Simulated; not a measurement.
Mn on a Ni site (middle of the slab) in a 3x3 cell of the 1x1 (111) surface of ferromagnetic fcc Ni, with the Mn moment against the host's

These are PBE (plane waves to 420 eV, PAW) values and carry that method's errors.

Slab: 36 atoms, 6.0 Å thick at the start (thin: gaps and levels are the slab's own); k 5x5x1, smearing 0.1 eV, dipole-corrected; 9 atoms held, the rest relaxed; held to the start's symmetry, so lower structures may exist; spin-polarised, no spin-orbit, no U. The Mn moment was started against the host's and stayed so (-3.0 μB). Dilute Mn in bulk Ni aligns with the host, so this may be a higher magnetic state, and the formation energy and cell moment belong to it.

- formation energy against fcc-type Mn, layered antiferromagnet, fcc Ni, ferromagnetic: 0.082 eV
- work function of the top face: 5.08 eV
- change of the work function: 0.001 eV
- change of the step from the bottom to the top vacuum level, against the clean slab: 0.001 eV
- energy released by relaxation: 0.008 eV
- magnetic moment of the cell: 17.38 μB
- largest move of a host atom: 0.02 Å
